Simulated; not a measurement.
A periodic model of liquid or glassy (it is in mid-quench) silicon nitride (Si36N48): The frame is taken from the quench, at a set temperature of 1485 K (mean kinetic temperature of the ramp that ends there 1764 K), run with the CHGNet potential and a short-range wall. N atoms were pushed apart under 1.9 Å during the dynamics, to hinder bonds among them. The volume is set by the preparation, not predicted. It is a model cell: composition and starting density were chosen by hand, and all elements were melted together. The stretch lasted under a few ps.

```
N4Si3
1.0
    9.89303     0.00000     0.00000
    0.00000     9.89303     0.00000
    0.00000     0.00000     9.89303
Si N
36 48
Direct
  0.47482   0.95079   0.30778
  0.11372   0.08285   0.07853
  0.93267   0.86359   0.87700
  0.88384   0.78177   0.17297
  0.87935   0.26302   0.05348
  0.88347   0.76697   0.61033
  0.66667   0.29176   0.65088
  0.71906   0.03607   0.51867
  0.11983   0.91939   0.32722
  0.45017   0.02636   0.04713
  0.22143   0.96786   0.88721
  0.96253   0.53553   0.94983
  0.13212   0.14141   0.49358
  0.59946   0.88137   0.89592
  0.70757   0.34626   0.95077
  0.70771   0.10416   0.84677
  0.46498   0.16088   0.47192
  0.18364   0.35915   0.40445
  0.13222   0.89506   0.64706
  0.85870   0.52906   0.66361
  0.37623   0.72526   0.00843
  0.28784   0.58102   0.56736
  0.46417   0.41955   0.09231
  0.85218   0.05061   0.25621
  0.69850   0.74184   0.40130
  0.34374   0.83064   0.73970
  0.60069   0.65338   0.67994
  0.53622   0.46099   0.42869
  0.91325   0.26230   0.51454
  0.19194   0.52339   0.16868
  0.61321   0.22969   0.19525
  0.37143   0.71580   0.32097
  0.17793   0.34987   0.99907
  0.42987   0.42835   0.83962
  0.11580   0.36365   0.70890
  0.97379   0.62167   0.35302
  0.78147   0.92308   0.17962
  0.29661   0.20435   0.46503
  0.06283   0.97061   0.94988
  0.10175   0.97315   0.49225
  0.42831   0.54129   0.68073
  0.84431   0.43682   0.02988
  0.63786   0.60215   0.51194
  0.03576   0.01834   0.22259
  0.54003   0.01970   0.46279
  0.76787   0.93726   0.85779
  0.31273   0.86654   0.32333
  0.04464   0.76959   0.28638
  0.17533   0.45367   0.56699
  0.93388   0.61103   0.53458
  0.80352   0.35935   0.59604
  0.37858   0.56807   0.42177
  0.77916   0.18417   0.18075
  0.25815   0.99870   0.72703
  0.60689   0.36407   0.79494
  0.11959   0.50210   0.01536
  0.05480   0.24950   0.08542
  0.03021   0.22585   0.62818
  0.23206   0.74279   0.63789
  0.49406   0.85018   0.04893
  0.83993   0.12173   0.45532
  0.54858   0.77903   0.32427
  0.98568   0.84368   0.72191
  0.54375   0.30311   0.51681
  0.25339   0.34135   0.83713
  0.29441   0.66403   0.15936
  0.56622   0.30040   0.02596
  0.45046   0.54333   0.97089
  0.82828   0.66371   0.30343
  0.98464   0.47049   0.77768
  0.91715   0.73114   0.99590
  0.07516   0.49269   0.30195
  0.30054   0.37072   0.11102
  0.04130   0.26236   0.38046
  0.53196   0.39121   0.25530
  0.53377   0.06827   0.19533
  0.79859   0.22185   0.90300
  0.69738   0.12446   0.67070
  0.52712   0.82073   0.74523
  0.77525   0.86152   0.49900
  0.77897   0.68539   0.72349
  0.28023   0.06664   0.01786
  0.26011   0.77984   0.89187
  0.54883   0.04785   0.89773
```

Level of theory: PBE, scalar-relativistic without spin-orbit coupling (plane waves to 420 eV, PAW). Sampling: the zone centre alone; Fermi-Dirac width 0.1 eV; no spin polarisation.

What static pressure (without the ions' kinetic part) does the frame have on this sampling and cutoff?

1.40 GPa

List the forces that the calculation returns.


| atom | Fx | Fy | Fz |
|---|---|---|---|
| Si1 | 1.55 | -4.43 | 2.06 |
| Si2 | -1.88 | -0.92 | 0.45 |
| Si3 | -2.11 | 1.19 | 4.53 |
| Si4 | 0.50 | -0.07 | 0.14 |
| Si5 | 4.38 | -0.32 | 2.34 |
| Si6 | -2.09 | -0.41 | -1.99 |
| Si7 | -3.08 | -0.62 | -0.47 |
| Si8 | -1.96 | -3.61 | 2.98 |
| Si9 | 1.71 | -4.33 | 0.32 |
| Si10 | 1.15 | 0.19 | -2.44 |
| Si11 | -1.39 | -1.72 | 3.12 |
| Si12 | 0.77 | 2.48 | -0.43 |
| Si13 | -1.36 | 1.30 | 0.95 |
| Si14 | 0.88 | 0.88 | -0.43 |
| Si15 | -4.10 | 6.25 | -4.41 |
| Si16 | -2.59 | -6.45 | -3.41 |
| Si17 | -3.52 | 4.52 | 1.29 |
| Si18 | -2.05 | 3.11 | 0.78 |
| Si19 | 0.55 | -0.96 | -2.31 |
| Si20 | 0.84 | -2.13 | -0.71 |
| Si21 | -0.94 | -2.86 | 1.81 |
| Si22 | 1.68 | 0.91 | 3.80 |
| Si23 | -1.27 | 1.24 | 2.39 |
| Si24 | 2.37 | -0.31 | 1.95 |
| Si25 | -0.72 | -2.97 | -1.00 |
| Si26 | 2.21 | -2.42 | 0.08 |
| Si27 | -1.99 | 0.48 | -1.17 |
| Si28 | -1.07 | 1.70 | 0.09 |
| Si29 | 0.92 | -0.19 | -2.09 |
| Si30 | 0.14 | 0.55 | 0.26 |
| Si31 | -1.25 | 1.32 | -1.38 |
| Si32 | 3.33 | -3.87 | -2.56 |
| Si33 | 0.69 | -2.40 | -1.78 |
| Si34 | -0.49 | 2.24 | -5.36 |
| Si35 | 0.19 | 0.61 | 0.05 |
| Si36 | 3.86 | -0.14 | 3.99 |
| N37 | 0.77 | -2.27 | 0.38 |
| N38 | -1.04 | -0.06 | -1.31 |
| N39 | -1.72 | 0.82 | -0.87 |
| N40 | 0.36 | -0.24 | 0.48 |
| N41 | 0.87 | -0.28 | 2.20 |
| N42 | -2.40 | -1.47 | -0.03 |
| N43 | -0.41 | -0.82 | -1.17 |
| N44 | 0.45 | 2.57 | -0.64 |
| N45 | 1.49 | -1.55 | -0.40 |
| N46 | 0.59 | -1.05 | 1.46 |
| N47 | -2.44 | 6.99 | 0.27 |
| N48 | -0.59 | 0.25 | -0.15 |
| N49 | 0.33 | -1.57 | -0.63 |
| N50 | 1.32 | 2.60 | -1.48 |
| N51 | 2.00 | 5.11 | -0.43 |
| N52 | -0.51 | 0.01 | -1.71 |
| N53 | 0.66 | 3.16 | -0.85 |
| N54 | 0.15 | -1.76 | -1.62 |
| N55 | -0.75 | 1.64 | 1.08 |
| N56 | -3.31 | 3.49 | -0.60 |
| N57 | -0.30 | -1.34 | -2.68 |
| N58 | 4.38 | -1.07 | 3.02 |
| N59 | 0.86 | 0.27 | -2.63 |
| N60 | -0.10 | -1.06 | -1.87 |
| N61 | 0.33 | -0.72 | -5.00 |
| N62 | -2.03 | 1.49 | -0.55 |
| N63 | 2.04 | 0.76 | -2.66 |
| N64 | 0.95 | 1.39 | 0.05 |
| N65 | -0.26 | 0.01 | -0.84 |
| N66 | 1.81 | 0.04 | 1.26 |
| N67 | -0.36 | -1.88 | 3.25 |
| N68 | 0.76 | 1.39 | -0.01 |
| N69 | -6.10 | 1.03 | -3.56 |
| N70 | -0.62 | 1.00 | 1.49 |
| N71 | 0.24 | -2.29 | 0.38 |
| N72 | 3.83 | -0.27 | -1.15 |
| N73 | 0.02 | 0.14 | 3.55 |
| N74 | 1.37 | -1.84 | 1.73 |
| N75 | 1.91 | -0.27 | 2.36 |
| N76 | -1.90 | 1.74 | 0.33 |
| N77 | 5.17 | -0.21 | 2.05 |
| N78 | -0.75 | -0.70 | 0.20 |
| N79 | -0.71 | -2.57 | -0.62 |
| N80 | 0.21 | 1.07 | 1.70 |
| N81 | -2.46 | -3.69 | 1.47 |
| N82 | 1.55 | 0.19 | 1.41 |
| N83 | 1.82 | 2.48 | 0.01 |
| N84 | -1.33 | 1.49 | 1.85 |
(forces in eV/Å)
